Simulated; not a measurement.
# CuAu, response to strain

Take CuAu (space group P4/mmm, No. 123; a = 2.813 Å, c = 3.593 Å; relaxed with 0.1 eV smearing) as the base.

Strains are applied to the cell and any free atomic positions relax.

Computed with PBEsol, spin-orbit coupling left out.

Candidates:
(a) isotropic strain +1.00 %
(b) isotropic strain −1.50 %
(c) isotropic strain +0.50 %
(d) isotropic strain −2.00 %

Notes on the quantities. energy relative to the base: free energy F.

Task: Order them by energy relative to the base, lowest first.

Result: (c) isotropic strain +0.50 % (+1.7 meV/atom), (a) isotropic strain +1.00 % (+6.5 meV/atom), (b) isotropic strain −1.50 % (+16 meV/atom), (d) isotropic strain −2.00 % (+30 meV/atom)

Stability against distortions was not tested. All final runs are without spin polarisation.
